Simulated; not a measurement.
Pd: energy against strain

Pd (fcc, Fm-3m, 15.355 Å³/atom at rest, cube axes along x, y and z) under a strain ε along a cube axis (axis z), the other axes held. PBE in a plane-wave DFT program (PAW, default set), 420 eV, 29×29×29 Γ-centred mesh, Fermi-Dirac smearing 0.10 eV; ions are relaxed within the symmetry of each cell.

Here s stands for strain and y for E less E0.

```
strain (%)  E less E0 (meV/atom)
----------  --------------------
-3.00                          ?
-1.50                       1.71
-1.00                       0.64
-0.50                       0.08
0.00                        0.00
0.50                        0.40
1.00                        1.26
1.50                        2.56
```

Fit y of the 7 rows that show it with a parabola. Least squares gives y = 0.002 + 0.2936·s + 0.9481·s². Residuals (row less fit): 0.015, -0.017, -0.012, -0.002, 0.014, 0.016, -0.016; standard error 0.018 (degrees of freedom: 4). Twice the quadratic coefficient over the volume, 2 × 0.9481 meV × 10⁴ × 0.1602 / 15.355 Å³, is the elastic constant C11 = 198 ± 1.7 GPa.

Q: What does the fit predict for y at s = -3.00, and how far is the calculated value from it?

A: y = 0.002 + 0.2936 × (-3.0) + 0.9481 × (-3.0)² = 7.654 meV/atom. The calculation gives 8.10 meV/atom, 0.446 meV/atom above the prediction (5.5 % of the range of y in the table). The row lies outside the fitted rows, so this is an extrapolation. From the scatter of the fitted rows alone, a prediction at this place has a standard error of 0.071 meV/atom, so the miss is 6.3 times that.

One order more, fitted to all 13 runs of the series, follows each within 0.01, so the miss is the next term of a smooth law. In a metal these values are sensitive to mesh and smearing; energies are taken to zero smearing, stresses follow the free energy. Rows are the converged runs of the series near zero and its far end; series whose fitted rows scatter by over a few per cent of the range, as at a crossing or softening among them, aren't shown in this form. Most that stay on the fit to the last digits aren't either.
